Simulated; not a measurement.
Starting structure for Cl on the 1x1 (111) surface of fcc Pd, one in a 2x2 cell, started at the site 'bridge Pd-Pd (span 2.8 Å)'.

```xyz
17
Lattice="5.5772 0.0000 0.0000 -2.7886 4.8300 0.0000 0.0000 0.0000 26.0000" Properties=species:S:1:pos:R:3 pbc="T T T"
Pd     0.0000     1.6100     9.5922
Pd    -1.3943     4.0250     9.5922
Pd     2.7886     1.6100     9.5922
Pd     1.3943     4.0250     9.5922
Pd     1.3943     0.8050    11.8697
Pd     0.0000     3.2200    11.8697
Pd     4.1829     0.8050    11.8697
Pd     2.7886     3.2200    11.8697
Pd     0.0000     0.0000    14.1303
Pd    -1.3943     2.4150    14.1303
Pd     2.7886     0.0000    14.1303
Pd     1.3943     2.4150    14.1303
Pd     0.0000     1.6100    16.4078
Pd    -1.3943     4.0250    16.4078
Pd     2.7886     1.6100    16.4078
Pd     1.3943     4.0250    16.4078
Cl     0.6972     0.4025    18.4479
```

Calculation: PBE (plane waves to 420 eV, PAW).

Set-up: 17 atoms, 6.8 Å thick at the start under the adsorbate (thin: gaps and levels are the slab's own); mesh 6x6x1; 0.1 eV smearing; dipole correction on; 8 atoms held, the rest relaxed; start symmetry kept, larger cells not searched; no spin, no spin-orbit, no U, no dispersion correction. Held atoms (counted from 1): 1, 2, 3, 4, 5, 6, 7, 8.

**Question.** Which atoms move most when this structure relaxes, how far, and what energy is gained?

**Answer.** the energy falls by 0.19 eV. At the end it is bonded to 3 Pd. In PBE it is, or lies within 0.03 eV of, the lowest of the starts that converged. Moves over a fifth of the largest (Å, atoms counted from 1):

```csv
atom,Δx,Δy,Δz
Cl17,0.70,0.40,-0.21
```

Path of the relaxation:

```
step  E − E_final (eV)  largest force component (eV/Å)
----  ----------------  ------------------------------
1                0.189                           0.594
2                0.139                           0.296
3                0.122                           0.108
4                0.088                           0.171
6                0.011                           0.093
7                0.001                           0.014
8                0.001                           0.014
9                0.000                           0.009
```
